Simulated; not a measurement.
Start from HgTe in the zinc blende structure (space group F-43m, No. 216; a = 6.5098 Å). Axes: x, y, z lie along the cube axes.

Computed with Kohn–Sham DFT with the PBEsol functional, run with PAW and 420 eV plane waves, without spin-orbit coupling.

The change: a pure shear with ε_xy = ε_yx = 0.0086, atoms relaxed at fixed cell.

Question: How does this affect the energy relative to the base, valley order and largest internal atomic displacement?

Answer: The energy rises by 0.7 meV/atom; the valley order (the lowest conduction-band minima on the path, energy above the VBM, named in the base's zone) amounts to Γ 0.01 eV; L along [1-11] 0.55 eV; L along [11-1] 0.69 eV; the largest internal atomic displacement amounts to 0.012 Å.

The unstrained base is a zero-gap semimetal at this level, its filled and empty bands touching at Γ; the small energy at Γ comes from the shear splitting these degenerate levels, not from an ordinary semiconductor gap. Spin-orbit coupling, missing here, is strong in HgTe and changes the levels at Γ by far more than this splitting. The cells carry an imposed strain or load. No phonon test of stability was made. The final runs are not spin-polarised.
